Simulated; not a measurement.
**(GaN)7/(TaN)7 rock salt (110) superlattice on TaN (GaN and TaN held in this type, which need not be the stable form) (the substrate's cell is 0.1 % off cubic on its mesh, so the two in-plane strains differ)**

A (110) superlattice of 7 layers of GaN and 7 of TaN (both in the rock salt type), in-plane lattice that of TaN; the cell holds Ga7N14Ta7 (GaN and TaN held in this type, which need not be the stable form); the substrate's cell, relaxed on its own mesh, departs from cubic by 0.1 %.

Method: PBE (plane waves to 420 eV, PAW). No spin–orbit coupling; the runs are not spin-polarised. Its k-point mesh 12×8×2, Fermi–Dirac width 0.05 eV.

- period: 21.68 Å
- in-plane lattice vector: 3.125 Å
- strain of bulk GaN held on this lattice, in plane and along the normal: +3.54 and +3.39 %, then -1.19 %

```xyz
28
Lattice="3.1251 0.0000 0.0000 0.0000 4.4130 0.0000 0.0000 0.0000 21.6845" Properties=species:S:1:pos:R:3 pbc="T T T"
Ga     0.0000     0.0000     0.0874
N      0.0000     2.2065    -0.1143
Ga     1.5625     2.2065     1.5092
N      1.5625     0.0000     1.4734
Ga     0.0000     0.0000     3.0338
N      0.0000     2.2065     2.9630
Ga     1.5625     2.2065     4.5087
N      1.5625     0.0000     4.5087
Ga     0.0000     0.0000     5.9835
N      0.0000     2.2065     6.0543
Ga     1.5625     2.2065     7.5081
N      1.5625     0.0000     7.5439
Ga     0.0000     0.0000     8.9299
N      0.0000     2.2065     9.1317
Ta     1.5625     2.2065    10.7574
N      1.5625     0.0000    10.4985
Ta     0.0000     0.0000    12.1163
N      0.0000     2.2065    12.3276
Ta     1.5625     2.2065    13.8516
N      1.5625     0.0000    13.7284
Ta     0.0000     0.0000    15.3509
N      0.0000     2.2065    15.3509
Ta     1.5625     2.2065    16.8503
N      1.5625     0.0000    16.9735
Ta     0.0000     0.0000    18.5855
N      0.0000     2.2065    18.3743
Ta     1.5625     2.2065    19.9444
N      1.5625     0.0000    20.2034
```
